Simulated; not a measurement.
# Rock-salt LuN

The numbers are results of r²SCAN (plane waves, PAW), not measurements.

Numerical settings: plane-wave cutoff 560 eV, 20×20×20 k mesh, Fermi–Dirac smearing 0.05 eV, scalar-relativistic PAW data made under PBE.

Cell: relaxed at this level.

```json
{
 "equilibrium_volume_per_atom": "13.28 Å³/atom",
 "bulk modulus B0": "186 GPa",
 "band_gap": "0.20 eV (on the SCF k mesh)",
 "Γ–Γ gap": "3.55 eV",
 "lattice_parameter_a": "4.737 Å",
 "pressure derivative B′ of the bulk modulus": "4.0"
}
```

Spin–orbit coupling is not included; it can close the smallest gap of 0.20 eV.

The computed numbers hold no vibrational or temperature effects.

It cost about 5 core-minutes (a rough figure) of CPU time.

The program is a quantum-chemistry and plane-wave code.
